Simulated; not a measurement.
Start of a relaxation of (Hf,Si)O2 alloy cell Hf5O16Si3 (polar orthorhombic (Pca2_1) start), prepared with a machine-learned potential:

```xyz
24
Lattice="5.3946 -0.0827 0.0555 -0.1637 9.3729 -0.1785 0.0474 -0.0909 5.0149" Properties=species:S:1:pos:R:3 pbc="T T T"
Si     2.8796     3.4920     1.1824
Hf     2.8834     8.3546     1.5999
Hf     4.9584     3.0837     3.7749
Hf     5.1080     8.1589     4.0616
Si     2.2485     1.0185     4.1116
Hf     2.3879     5.7044     3.9112
Si     0.6586     1.2278     1.3886
Hf     0.0612     5.7322     1.4518
O      4.2317     4.3982     0.3947
O      4.7066     9.2754     0.7839
O      3.3929     4.3043     2.6872
O      3.3912     9.4502     3.2972
O      1.1321     0.1993     2.9399
O      0.6756     4.7083     3.0988
O      1.9095     0.1524     0.4919
O      1.7428     4.5939     0.5557
O      1.9844     2.2762     1.9911
O      1.6529     6.9524     2.4219
O      0.7204     1.9673    -0.2874
O      0.7234     6.8755    -0.1169
O      3.1561     2.3962    -0.2917
O      3.4429     7.1632    -0.0209
O      4.8526     2.1629     2.0570
O      4.3004     7.0091     2.5352
```

All values below come from PBE (plane waves to 420 eV, PAW). Scalar-relativistic, without spin–orbit coupling. Its k-point mesh 4×2×4, Fermi–Dirac width 0.01 eV.

Held fixed: nothing of the cell; free forces relaxed under 0.03 eV/Å.

**Question.** What does it relax into, and how much energy is released?

**Answer.** The energy falls by 0.144 eV, and the end has space group P1.

```xyz
24
Lattice="5.3914 -0.0886 -0.0144 -0.1714 9.3702 -0.1868 -0.0178 -0.0962 5.0278" Properties=species:S:1:pos:R:3 pbc="T T T"
Si     2.8320     3.4737     1.1389
Hf     2.8444     8.3326     1.5799
Hf     4.8605     3.0965     3.7366
Hf     5.0752     8.2110     4.0878
Si     2.1906     0.9944     4.0480
Hf     2.3540     5.6299     3.9819
Si     0.6282     1.2338     1.3735
Hf     0.0378     5.7447     1.4891
O      4.0848     4.4963     0.2497
O      4.6159     9.3303     0.7702
O      3.3662     4.3032     2.5984
O      3.3628     9.4601     3.2706
O      1.1287     0.1732     2.8676
O      0.6361     4.6913     3.1309
O      1.8234     0.0720     0.3791
O      1.6161     4.4998     0.5537
O      2.0153     2.2109     1.9574
O      1.7417     6.8414     2.4033
O      0.6927     1.9320    -0.3349
O      0.7337     6.8521    -0.1045
O      3.1262     2.3871    -0.3369
O      3.4465     7.2052    -0.0777
O      4.8727     2.2365     1.9604
O      4.3934     7.0991     2.4738
```
